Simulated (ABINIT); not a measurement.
# Input and output of a self-consistent single point for HfSeS (P3m1, 3 atoms in the cell) (ABINIT)

Method: LDA (PW92), PAW (JTH v2.0 LDA PAW) (plane waves; ABINIT).

This input was run:

```
# HfSeS, JTH v2.0 LDA PAW
pp_dirpath "./"
pseudos "Hf.LDA_PW-JTH.xml, Se.LDA_PW-JTH.xml, S.LDA_PW-JTH.xml"
acell 3.7316560611 3.7316560611 6.3334250000 Angstrom
rprim
         1.0000000000   -0.0000000038    0.0000000000
        -0.4999999967    0.8660254057    0.0000000000
         0.0000000000    0.0000000000    1.0000000000
natom 3
ntypat 3
znucl 72 34 16
typat 1 2 3
xcart
         0.0000000000    0.0000000000   11.8262536293
         0.0000000155    4.0713632163    2.9021070113
         3.5259039811    2.0356815948    9.2083970367
ecut 21
pawecutdg 42
pawxcdev 0
occopt 1
nband 14
kptopt 1
ngkpt 7 7 4
nshiftk 1
shiftk 0 0 0
nstep 60
toldfe 1.0e-09
diemac 9
prtwf 0
prtden 0
prtvol 1
enunit 2
```

Output, abridged:

```
 Symmetries : space group P3 m 1 (#156); Bravais hP (primitive hexag.)

 -outvars: echo values of preprocessed input variables --------
            acell      7.0518079776E+00  7.0518079776E+00  1.1968438733E+01 Bohr
           diemac      9.00000000E+00
             ecut      2.10000000E+01 Hartree
           enunit           2
              ixc       -1012
         kptrlatt        7    0    0      0    7    0      0    0    4
          kptrlen      4.78737549E+01
            natom           3
            nband          14
            ngfft          30      30      50
          ngfftdg          45      45      72
             nkpt          28
            nstep          60
             nsym           6
           ntypat           3
        pawecutdg      4.20000000E+01 Hartree
         pawxcdev           0
            rprim      1.0000000000E+00 -3.8000000000E-09  0.0000000000E+00
                      -4.9999999670E-01  8.6602540570E-01  0.0000000000E+00
                       0.0000000000E+00  0.0000000000E+00  1.0000000000E+00
          spgroup         156
           toldfe      1.00000000E-09 Hartree
            typat      1  2  3
           useylm           1
             xred      0.0000000000E+00  0.0000000000E+00  9.8811999568E-01
                       3.3333333333E-01  6.6666666667E-01  2.4247999894E-01
                       6.6666666667E-01  3.3333333333E-01  7.6938999664E-01
            znucl       72.00000   34.00000   16.00000

== DATASET  1 ==================================================================

 Real(R)+Recip(G) space primitive vectors, cartesian coordinates (Bohr,Bohr^-1):
 R(1)=  7.0518080 -0.0000000  0.0000000  G(1)=  0.1418076  0.0818727  0.0000000
 R(2)= -3.5259040  6.1070449  0.0000000  G(2)=  0.0000000  0.1637453  0.0000000
 R(3)=  0.0000000  0.0000000 11.9684387  G(3)=  0.0000000  0.0000000  0.0835531
 Unit cell volume ucvol=  5.1542928E+02 bohr^3
 Angles (23,13,12)=  9.00000000E+01  9.00000000E+01  1.20000000E+02 degrees

 Coarse grid specifications (used for wave-functions):

 getcut: wavevector=  0.0000  0.0000  0.0000  ngfft=  30  30  50
         ecut(hartree)=     21.000   => boxcut(ratio)=   2.02515

 Fine grid specifications (used for densities):

 getcut: wavevector=  0.0000  0.0000  0.0000  ngfft=  45  45  72
         ecut(hartree)=     42.000   => boxcut(ratio)=   2.06208

   2.99962716E+03                                ecore*ucvol(ha*bohr**3)

_setup2: Arith. and geom. avg. npw (full set) are    2368.209    2368.195

--- !BeginCycle
solver: {iscf: 17, nstep: 60, nline: 4, wfoptalg: 10, }
tolerances: {toldfe: 1.00E-09, }
...

     iter   Etot(hartree)      deltaE(h)  residm     nres2
 ETOT  1  -69.495556470553    -6.950E+01 1.270E+00 1.862E+00
 ETOT  2  -70.507490417419    -1.012E+00 3.066E-02 4.939E+00
 ETOT  3  -70.489529805323     1.796E-02 1.812E-02 2.112E+00
 ETOT  4  -70.477602886881     1.193E-02 4.530E-03 6.066E-02
 ETOT  5  -70.478541863948    -9.390E-04 2.864E-03 2.598E-02
 ETOT  6  -70.478411889930     1.300E-04 4.142E-03 4.173E-04
   [... 2 lines left out ...]
 ETOT  9  -70.478419260993    -4.363E-08 1.090E-03 3.177E-06
 ETOT 10  -70.478419259495     1.497E-09 3.822E-04 4.934E-07
 ETOT 11  -70.478419262434    -2.939E-09 9.154E-04 9.783E-08
 ETOT 12  -70.478419262522    -8.814E-11 4.603E-04 6.643E-09
 ETOT 13  -70.478419262578    -5.582E-11 1.340E-03 2.520E-09

 At SCF step   13, etot is converged :
  for the second time, diff in etot=  5.582E-11 < toldfe=  1.000E-09

 Cartesian components of stress tensor (hartree/bohr^3)
  sigma(1 1)=  2.18873846E-04  sigma(3 2)=  0.00000000E+00
  sigma(2 2)=  2.18873846E-04  sigma(3 1)=  0.00000000E+00
  sigma(3 3)=  1.58013143E-04  sigma(2 1)= -1.20988008E-13

 ----iterations are completed or convergence reached----

 reduced coordinates (array xred) for    3 atoms
       0.000000000000      0.000000000000      0.988119995679
       0.333333333333      0.666666666667      0.242479998937
       0.666666666667      0.333333333333      0.769389996640
 cartesian forces (eV/Angstrom) at end:
    1      0.00000000000000     0.00000000000000    -0.05622890008081
    2      0.00000000000000     0.00000000000000    -0.47232887038164
    3     -0.00000000000000    -0.00000000000000     0.52855777046245
 frms,max,avg= 2.3702545E-01 5.2855777E-01   0.000E+00  0.000E+00 -1.816E-03 e/A
 length scales=  7.051807977602  7.051807977602 11.968438733171 bohr
              =  3.731656061100  3.731656061100  6.333425000000 angstroms
 Fermi (or HOMO) energy (hartree) =  -0.00476   Average Vxc (hartree)=  -0.35903
 Eigenvalues (hartree) for nkpt=  28  k points:
 kpt#   1, nband= 14, wtk=  0.00510, kpt=  0.0000  0.0000  0.0000 (reduced coord)
  -2.30092   -1.14749   -1.14460   -1.14460   -0.49000   -0.43885   -0.17875   -0.10955
  -0.10955   -0.01629   -0.00476   -0.00476    0.05078    0.06696
 prteigrs : prtvol=0 or 1, do not print more k-points.

 Fermi (or HOMO) energy (eV) =  -0.12947   Average Vxc (eV)=  -9.76961
 Eigenvalues (   eV  ) for nkpt=  28  k points:
 kpt#   1, nband= 14, wtk=  0.00510, kpt=  0.0000  0.0000  0.0000 (reduced coord)
 -62.61126  -31.22466  -31.14625  -31.14625  -13.33364  -11.94167   -4.86415   -2.98108
  -2.98108   -0.44330   -0.12947   -0.12947    1.38179    1.82220
 prteigrs : prtvol=0 or 1, do not print more k-points.

--- !EnergyTerms
comment             : Components of total free energy in Hartree
kinetic             :  1.30493921276868E+01
hartree             :  1.81222096165353E+01
xc                  : -1.88889376996233E+01
Ewald energy        : -4.48198123103064E+01
psp_core            :  5.81966771785181E+00
local_psp           : -2.94561416024528E+01
spherical_terms     : -1.43047982322773E+01
total_energy        : -7.04784203825859E+01
total_energy_eV     : -1.91781535087699E+03
...

-Cartesian components of stress tensor (GPa)         [Pressure= -5.8426E+00 GPa]
- sigma(1 1)=  6.43948979E+00  sigma(3 2)=  0.00000000E+00
- sigma(2 2)=  6.43948977E+00  sigma(3 1)=  0.00000000E+00
- sigma(3 3)=  4.64890638E+00  sigma(2 1)= -3.55958949E-09

 Calculation completed.
```

The run converged in 13 iterations.

The starting cell comes from a database of computed structures (which also holds hypothetical and non-ambient phases and stackings), without a prior relaxation at this level. Its lattice was rescaled by a random factor within 2.5 % of one. With a pressure of about -6 GPa the cell is away from its equilibrium volume at this level.

Cost on one core of a shared machine: roughly 80 s.
